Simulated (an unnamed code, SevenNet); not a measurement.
## How the bulk modulus B0 of TeO2 (Pbca, No. 61) moves with the method

No measured value is used here.

```tsv
level (code)	value (GPa)	cell (Å³/atom)
SevenNet-l3i5	16.9	16.44
LDA (unnamed code)	49.8	14.31
PBE (unnamed code)	16.1	16.75
PBE-D4 (unnamed code)	38.4	15.22
r²SCAN (unnamed code)	25.1	15.93
```

Each level is taken at its own relaxed cell. Cutoffs differ between the levels. The unnamed code's density-functional and Hartree–Fock values are scalar-relativistic unless marked +SOC, with PAW data made under PBE.

Machine-learned potentials (SevenNet-l3i5) are trained on DFT data: a solid inside that data is no test of them.

The unnamed code is a program for electronic structure.
